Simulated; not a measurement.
Start of a relaxation of Al-slab on WC-type WC(0001), W-ended-slab (a run towards one local minimum of the spacing) (layers strained to one cell):

```
CELL_PARAMETERS angstrom
      2.86725     0.00000     0.00000
     -1.43363     2.48311     0.00000
      0.00000     0.00000    35.73300
ATOMIC_POSITIONS crystal
  W  0.33333 0.66667 0.25187
  C  0.66667 0.33333 0.29161
  W  0.33333 0.66667 0.33135
  C  0.66667 0.33333 0.37109
  W  0.33333 0.66667 0.41082
  C  0.66667 0.33333 0.45056
  W  0.33333 0.66667 0.49030
  Al 0.00000 0.00000 0.55327
  Al 0.33333 0.66667 0.61822
  Al 0.66667 0.33333 0.68318
  Al 0.00000 0.00000 0.74813
```

Calculation: PBE+D3(BJ) (plane waves to 420 eV, PAW). Scalar-relativistic, without spin–orbit coupling. Its k-point mesh 18×18×1, Fermi–Dirac width 0.05 eV. A dipole correction is on.

Held fixed: the whole cell; x and y of atoms 10, 11 are held; free forces relaxed under 0.012 eV/Å.

Q: What does it relax into, and how much energy is released?

A: The energy falls by 0.038 eV, and the end has space group P3m1, which the start had and the run cannot lower; the largest move of an atom within the cell is 0.095 Å (Al11).

```
CELL_PARAMETERS angstrom
      2.86725     0.00000     0.00000
     -1.43363     2.48311     0.00000
      0.00000     0.00000    35.73300
ATOMIC_POSITIONS crystal
  W  0.33333 0.66667 0.25329
  C  0.66667 0.33333 0.29165
  W  0.33333 0.66667 0.33197
  C  0.66667 0.33333 0.37197
  W  0.33333 0.66667 0.41173
  C  0.66667 0.33333 0.45216
  W  0.33333 0.66667 0.49111
  Al 0.00000 0.00000 0.55313
  Al 0.33333 0.66667 0.61733
  Al 0.66667 0.33333 0.68060
  Al 0.00000 0.00000 0.74547
```
